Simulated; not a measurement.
Start from CdSiP₂ in the chalcopyrite structure (space group I-42d, No. 122; a = 5.6441 Å, c = 10.5000 Å). Axes: x, y, z lie along a, b, c of the conventional cell.

It is then changed as follows: uniaxial stress, 3 GPa compression along z, with the cell and atoms free to relax against it.

Levels (PAW): PBEsol (420 eV, spin-orbit coupling left out); PBEsol+SOC (420 eV, noncollinear with spin-orbit coupling).

The geometry is relaxed with PBEsol.

| Property | Result |
|---|---|
| PBEsol lowest conduction level above the VBM at special points | Γ 0.81 eV; S₀ 1.57 eV; S 1.57 eV; X 1.59 eV |
| PBEsol gap character | direct at Γ |
| PBEsol pressure | 1.00 GPa |
| PBEsol valence-band top at Γ | 0.00, -0.53, -0.53 eV |

What does PBEsol+SOC give at this geometry for the lowest conduction level above the VBM at special points, gap character, pressure and valence-band top at Γ?

The lowest conduction level above the VBM at special points becomes Γ 0.81 eV; S₀ 1.57 eV; S 1.57 eV; X 1.58 eV (PBEsol: Γ 0.81 eV; S₀ 1.57 eV; S 1.57 eV; X 1.59 eV); the gap character is still direct at Γ; the pressure stays essentially unchanged (1.00 GPa against 0.95 GPa); the valence-band top at Γ (three highest Kramers pairs, from the VBM) changes from 0.00, -0.53, -0.53 eV to 0.00, -0.50, -0.56 eV.

Single points use the geometry relaxed with PBEsol. Differences between runs with and without spin-orbit coupling are approximate. Load acts through the strain it causes; cell and atoms are relaxed under it. Beyond what the load breaks, stability against distortions was not tested.
